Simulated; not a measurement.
Rh with two functionals, Li interstitial

The reference is a 12-atom supercell of Rh in the fcc (Cu type) structure (space group Fm-3m, No. 225; a = 3.8301 Å) at its relaxed geometry.

(Cell as relaxed with PBE.)

Levels (PAW): PBE (420 eV, no spin-orbit coupling); r2SCAN (500 eV, without spin-orbit coupling).

Each level relaxes its own structure.

It is then changed as follows: a neutral Li interstitial (started 1.92 Å from the nearest host atom), atoms relaxed at fixed cell, starting from a slightly rattled geometry.

| quantity | PBE | r2SCAN |
|---|---|---|
| pressure | 17.3 GPa | ___ |
| final site of the added atom | 6 Rh at 2.07 Å (octahedral) | ___ |
| largest displacement of a host atom from its site in the perfect cell | 0.16 Å | ___ |

Task: Predict the r2SCAN column.

Result: 
- pressure, r2SCAN: 18.4 GPa
- final site of the added atom, r2SCAN: 6 Rh at 2.05 Å (octahedral)
- largest displacement of a host atom from its site in the perfect cell, r2SCAN: 0.15 Å

PBE's pressure lies 1.1 GPa below r2SCAN's; both leave the added atom in the octahedral site. Neither level is exact; r2SCAN is the comparison here, not a measurement.

The cell is small, so the values are those of an ordered compound at a high defect concentration; dilute-limit values will differ. The final runs are not spin-polarised. An odd electron count without spin: LiRh12.
